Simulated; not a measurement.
Unnamed-code run on InAgSe2 (I-42d, 8 atoms in the cell): self-consistent single point.

Method of the run: PBE, harder PAW files (source: dft) (plane waves; the unnamed code).

```yaml
crystal:
  lattice:
    - [-3.02184, 3.02184, 5.87317]
    - [3.02184, -3.02184, 5.87317]
    - [3.02184, 3.02184, -5.87317]
  atoms:
    - { symbol: In, position: [0.25000, 0.75000, 0.50000] }
    - { symbol: In, position: [0.50000, 0.50000, 0.00000] }
    - { symbol: Ag, position: [0.00000, 0.00000, 0.00000] }
    - { symbol: Ag, position: [0.75000, 0.25000, 0.50000] }
    - { symbol: Se, position: [0.61885, 0.62500, 0.49385] }
    - { symbol: Se, position: [0.37500, 0.86885, 0.99385] }
    - { symbol: Se, position: [0.13115, 0.12500, 0.50615] }
    - { symbol: Se, position: [0.87500, 0.38115, 0.00615] }
```

Reference input (self-consistent single point, DFT, PBE, plane waves, PAW files): kpoints.mp_grid.grid = 4 4 4; hamiltonian.xc = pbe; hamiltonian.pseudopotentials = {kind: paw} (the program's default PAW files); scf.occupations.method = methfessel_paxton; scf.occupations.width = 0.136 eV. This run's input differs from it in these lines:

Unnamed-code input:
```diff
@@ -19,3 +19,3 @@
   xc: pbe
-  pseudopotentials: { kind: paw }
+  pseudopotentials: { kind: paw, source: dft }
 scf:
```

Output (repeated stretches shortened):

```
SCF iter   1: F=—  HF=-55027.062469 eV  |F-HF|=—  |Δ(HF+E_count)|=         —  Δρ=5.23e-2  dr2=5.37e0  ethr=3.10e-3  ⟨swp⟩=5.5  Hψ=3760  notcnv=0  defer=5
all-band conjugate gradients solve this SCF's bands
preconditioner: auto → Resta (q_TF=auto, 2.553 Å⁻¹)
SCF iter   2: F=—  HF=-55025.411760 eV  |F-HF|=—  |Δ(HF+E_count)|=    1.65e0  S|Δr|=    0.00e0  Δρ=1.72e-2  dr2=5.70e-1  ethr=3.10e-3  ⟨swp⟩=3.0  Hψ=1905  notcnv=0  defer=115
   [... lines left out ...]
SCF iter   7: F=—  HF=-55025.230001 eV  |F-HF|=—  |Δ(HF+E_count)|=   4.03e-4  S|Δr|=    0.00e0  Δρ=1.61e-4  dr2=4.81e-5  ethr=3.42e-7  ⟨swp⟩=2.0  Hψ=1823  notcnv=0  defer=115
SCF iter   8: F=—  HF=-55025.230533 eV  |F-HF|=—  |Δ(HF+E_count)|=   5.32e-4  S|Δr|=    0.00e0  Δρ=2.15e-5  dr2=1.00e-6  ethr=3.34e-8  ⟨swp⟩=2.0  Hψ=1745  notcnv=0  defer=115
SCF iter   9: F=-55025.230536 eV  HF=-55025.230536 eV  |F-HF|=1.65e-7  |Δ(HF+E_count)|=   2.95e-6  S|Δr|=    0.00e0  Δρ=7.20e-6  dr2=7.81e-8  ethr=6.94e-11  ⟨swp⟩=9.7  Hψ=6582  notcnv=0
SCF 1 converged in 9 iterations: F = -55025.230536 eV  dr2 = 7.81e-8
Stability not checked (fill_not_monotonic)
Free energy (F): -55025.230536 eV
Internal energy: -55025.231593 eV  (E = F + TS)
E sigma→0 (E₀):  -55025.230800 eV
Entropy (-TS):   0.001057 eV (0.132 meV/atom)
Fermi energy:    9.183443 eV
--- Forces (eV/Å), atoms counted from 1 ---
  atom   1  In     0.00000000    -0.00000000     0.00000000
  atom   2  In    -0.00000000    -0.00000000     0.00000000
  atom   3  Ag    -0.00000000    -0.00000000     0.00000000
  atom   4  Ag    -0.00000000    -0.00000000     0.00000000
   [... lines left out ...]
  atom   8  Se    -0.28567615    -0.00000000     0.00000000
--- Stress (GPa, compression-positive) ---
        4.451860      -0.000000      -0.000000
       -0.000000       4.451860       0.000000
       -0.000000       0.000000       4.302222
  P = ⅓ Tr σ = 4.4020 GPa (44.020 kbar)
  The stress holds the Pulay correction. Without it, at fixed plane waves, as pw.x and ABINIT print it: P = 4.3972 GPa
```

The run converged in 9 iterations. Against the reference run the pressure hardly changes (4.38 to 4.40 GPa) and the largest force moves little (0.288 to 0.286 eV/Å). The full log also holds: “WARN basis.ecutwfc = 710 eV, the default”.

The starting cell comes from a database of computed structures (which also holds hypothetical and non-ambient phases and stackings), without a prior relaxation at this level. Its lattice was rescaled by a random factor within 2.5 % of one. With a pressure of about 4 GPa the cell is away from its equilibrium volume at this level. The unnamed code's pressure includes its estimate of the finite-basis (Pulay) stress. A gap is left out here, as mesh or smearing make it unsure.

Cost on one core of a shared machine: roughly 50 s.
